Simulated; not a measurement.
Ionisation potential of faces of monoclinic ZrO2 in PBE and in r2SCAN, in the program (plane waves, PAW). Symmetric slabs relaxed with PBE from ideal cuts in 1x1 cells (the lowest computed cut and spin start of each face; real faces may reconstruct in larger cells); r2SCAN values are single points on them, with the bulk at the same level. No spin-orbit coupling, no U.

```tsv
face	PBE (eV)	r2SCAN (eV)
(001)	7.04	?
(010)	3.46	3.57
(011)	6.05	6.33
(10-1)	6.64	6.94
(100)	7.43	7.80
(101) (2 O–Zr bonds broke)	6.07	6.34
(11-1)	6.81	7.14
(110)	5.93	6.21
```

Question: Fit a straight line y = a·x + b by least squares to the 7 complete rows (x: PBE (eV); y: r2SCAN (eV)).

Answer: the means are x̄ = 6.0557 and ȳ = 6.3329; Σ(x − x̄)² = 9.5528 and Σ(x − x̄)(y − ȳ) = 10.167, so a = 1.064 and b = ȳ − a·x̄ = -0.112. The largest residual is 0.015.

Question: What does the line predict for the withheld row, (001), and what did the calculation give?

Answer: the line gives 7.38; the calculation gave 7.39, a miss of 0.01, of the size of the fitted rows' scatter and rounding.

The program is a code for electronic structure.
